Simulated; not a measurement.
Consider Al vacancy in rhombohedral LaAlO3, charge state -3. Calculation: PBE, PAW (plane waves to 420 eV).

Settings: 120 host sites, the relaxed PBE lattice, the Γ point alone, smearing 0.01 eV, spin-restricted, no image-charge correction. Static, classical nuclei. Spin-orbit coupling is left out. The charge state is imposed; whether it is stable for some Fermi level was not computed. Forms of the defect that were not tried may lie lower.

Barriers: single points on a 2×2×2 k-point mesh shifted by half a step along c at the bands' geometries (they differ from the bands' own by up to 0.16 eV, and are uncertain by about as much).

The step: one Al atom jumps into the vacancy from a nearby Al site. Atoms about the jump, Cartesian Å from the middle of the jump, before and after:

| atom | x0 | y0 | z0 | x1 | y1 | z1 |
|---|---|---|---|---|---|---|
| Al1 | 0.00 | -1.61 | -1.13 | 0.00 | 1.61 | 1.13 |
| O2 | -0.23 | -0.13 | -0.09 | -0.23 | 0.13 | 0.09 |
| O3 | 1.57 | 2.22 | -0.09 | 1.50 | 2.14 | 0.01 |
| O4 | 1.35 | 0.52 | 2.29 | 1.24 | 0.58 | 2.22 |
| O5 | 1.24 | -0.58 | -2.22 | 1.35 | -0.52 | -2.29 |
| O6 | 1.50 | -2.14 | -0.01 | 1.57 | -2.22 | 0.09 |
| La7 | 2.57 | 0.09 | 0.07 | 2.57 | -0.09 | -0.07 |
| La8 | 0.01 | -1.41 | 2.12 | -0.01 | -1.56 | 1.96 |
| La9 | -0.01 | 1.56 | -1.96 | 0.00 | 1.41 | -2.12 |

Task: Where do these atoms stand at the saddle point, and how high is it?

Result: 
| atom | x | y | z |
|---|---|---|---|
| Al1 | 0.88 | 0.20 | 0.00 |
| O2 | -0.71 | -0.21 | 0.21 |
| O3 | 1.40 | 1.91 | -0.32 |
| O4 | 1.55 | 0.40 | 1.80 |
| O5 | 1.41 | -0.22 | -1.85 |
| O6 | 1.62 | -1.79 | 0.23 |
| La7 | 3.35 | -0.07 | 0.01 |
| La8 | -0.14 | -1.55 | 2.13 |
| La9 | -0.16 | 1.65 | -2.33 |
It lies 6.58 eV above the start and 6.58 eV above the end. The saddle point's order was not checked.
